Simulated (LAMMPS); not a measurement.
Ta (bcc) at 5260 K and zero pressure, started from the melt, with several potentials, in cells of 2000 (EAM), 1024 (MEAM) and 250 atoms (SNAP).

Interatomic potentials used:
- EAM-type CuTa.eam.alloy: classical MD, pair style eam/alloy, file CuTa.eam.alloy (LAMMPS); X. W. Zhou, R. A. Johnson,  H. N. G. Wadley, Phys. Rev. B, 69, 144113 (2004)
- MEAM library.meam-Ta: classical MD, pair style meam, file library.meam (library.meam-Ta) (LAMMPS); Baskes, Phys Rev B, 46, 2727-2742 (1992)
- SNAP Ta06A.snap: MD with a machine-learned potential, pair style snap, file Ta06A.snap (LAMMPS); Thompson, Swiler, Trott, Foiles and Tucker, arxiv.org, 1409.3880 (2014)

| potential | state | volume | first peak of g(r) | coordination number | self-diffusion coefficient of Ta (not corrected for cell size) | mean frequency of the atoms' velocity spectrum (diffusion included) | rough cost (ms per atom and simulated ps) |
|---|---|---|---|---|---|---|---|
| EAM-type CuTa.eam.alloy | liquid | 20.797 ± 0.005 Å³/atom | 2.77 Å, height 2.0 | 13.0 (counted to 4.06 Å) | (1.04 ± 0.02) × 10^-4 cm²/s | 2.9 THz | 1 to 3 |
| MEAM library.meam-Ta | liquid | 24.07 ± 0.04 Å³/atom | 2.67 Å, height 1.9 | 6.99 (counted to 3.50 Å) | (1.19 ± 0.03) × 10^-4 cm²/s | 3.2 THz | 3 to 10 |
| SNAP Ta06A.snap | liquid | 20.69 ± 0.02 Å³/atom | 2.73 Å, height 2.1 | 13.5 (counted to 4.14 Å) | (1.01 ± 0.02) × 10^-4 cm²/s | 3.1 THz | 100 to 300 |

Costs are rough: whole-run CPU time with set-up and analysis, from shared machines, in bands a factor of about three wide.

Caution: the potential MEAM library.meam-Ta is a first-neighbour MEAM set with a 4 Å cutoff, used here without a parameter file and away from the static properties it was fitted to.

Caution (rows MEAM library.meam-Ta; SNAP Ta06A.snap): a run this short can hold a crystal over, or a liquid under, the potential's own melting point, which these runs don't give.

States go by the mean squared displacement: a species diffuses where it passes 1.5 Å², still rises and gives D over 1e-6 cm²/s; a crystal has left its structure where atoms lie 0.35 Å off their sites on average or a cubic box changes its shape by 3 %, or the axial ratios of another lie 8 % off the starting cell's, which the potential's own relaxation can also do.

Errors of D are the spread over four groups of atoms in one short run; a floor of about 5 %, a picked value, is safer. Periodic cells also lower a liquid's D, the more so the smaller the cell, so the small difference between the EAM and SNAP rows doesn't rank these potentials.

Errors shown are sampling errors alone.
